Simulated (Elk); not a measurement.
Several settings converged on Pb (Fm-3m, 1 atom in the cell)

```xyz
1
Lattice="0.0000 2.4676 2.4676 2.4676 0.0000 2.4676 2.4676 2.4676 0.0000" Properties=species:S:1:pos:R:3 pbc="T T T"
Pb     0.0000     0.0000     0.0000
```

Base method: PBE, all-electron FP-LAPW, Elk's shipped species files, APW+lo basis with extra local orbitals in Elk 10.2.4.

Base settings: xctype = 20; rgkmax = 7.5; swidth = 0.00367493 Ha; ngridk = 4 4 4; gmaxvr = 16 1/bohr; nxlo = 2; lorbcnd = true; lmaxi = 3; maxscl = 100.

**The density cutoff**

The second cell is the first with its lattice scaled by 0.98.

The mesh stays at the base's, so the ladder's end is converged at best in this setting alone.

Only quantities that move along the ladder and can be compared are tabulated.

```csv
gmaxvr,free energy less the last step's (meV/atom),energy of the compressed cell less the first (meV/atom)
4.6 1/bohr,-6.30,71.18
5.4 1/bohr,-6.16,71.04
6 1/bohr,-4.36,69.22
6.6 1/bohr,-2.45,69.09
7.6 1/bohr,-2.99,69.24
8.5 1/bohr,-2.17,69.17
9.3 1/bohr,-1.68,69.27
10.7 1/bohr,-1.69,69.25
16 1/bohr,0.00,69.20
```

Coarsest gmaxvr that holds the energy of the compressed cell less the first within 0.2 meV/atom of the last step, with all finer ones: 6 1/bohr; the step before is off by 1.8 meV/atom.

Coarsest gmaxvr that holds the free energy within 5 meV/atom of the last step, with all finer ones: 6 1/bohr; the step before is off by 6.2 meV/atom.

Elk raises gmaxvr to at least twice the plane-wave cutoff of the orbitals (rgkmax over the muffin-tin radius). The lowest step, listed by its input value of 4.6 1/bohr, thus ran at a higher cutoff, and its closeness to the 5.4 1/bohr step is no sign of convergence.

**The setting lmaxapw**

The mesh stays at the base's, so the ladder's end is converged at best in this setting alone.

Only quantities that move along the ladder and can be compared are tabulated.

| lmaxapw | free energy less the last step's (meV/atom) |
|---|---|
| 6 | -5.32 |
| 7 | -3.34 |
| 9 | -0.48 |
| 10 | -0.11 |
| 12 | 0.05 |
| 14 | 0.00 |

Coarsest lmaxapw that holds the free energy within 1 meV/atom of the last step, with all finer ones: 9; the step before is off by 3.3 meV/atom.

On the base run: the starting cell has typed, rounded lattice constants, without a prior relaxation at this level. Its lattice was rescaled by up to half a per cent. Values depend on the basis (sphere radii, cutoffs, local orbitals), which need not be converged. Without a gap this mesh is coarse (it stands for a supercell whose shortest vector is 14 Å).

Left out of this page: 1 run of the series outside the window shown, repeating another row's setting, or not comparable.
